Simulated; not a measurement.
BP: response to strain

Consider BP in the zinc blende structure (space group F-43m, No. 216).

```yaml
crystal:
  lattice:
    - [0.00000, 2.26828, 2.26828]
    - [2.26828, 0.00000, 2.26828]
    - [2.26828, 2.26828, 0.00000]
  atoms:
    - { symbol: B, position: [0.00000, 0.00000, 0.00000] }
    - { symbol: P, position: [0.25000, 0.25000, 0.25000] }
```

Cartesian axes are those of the cell as printed.

Strains are applied to the cell and any free atomic positions relax; under biaxial strain the out-of-plane vector relaxes too.

Level of theory: r2SCAN, no spin-orbit coupling.

Candidates:
(a) biaxial strain +1.00 %, plane normal [001], relaxed out of plane
(b) biaxial strain +0.50 %, plane normal [001], relaxed out of plane
(c) biaxial strain +2.00 %, plane normal [001], relaxed out of plane

Notes on the quantities. energy relative to the base: free energy F.

Q: Order them by energy relative to the base, highest first.

A: (c) biaxial strain +2.00 %, plane normal [001], relaxed out of plane (+11 meV/atom), (a) biaxial strain +1.00 %, plane normal [001], relaxed out of plane (+2.9 meV/atom), (b) biaxial strain +0.50 %, plane normal [001], relaxed out of plane (+0.7 meV/atom)

Whether these cells are dynamically stable was not tested.
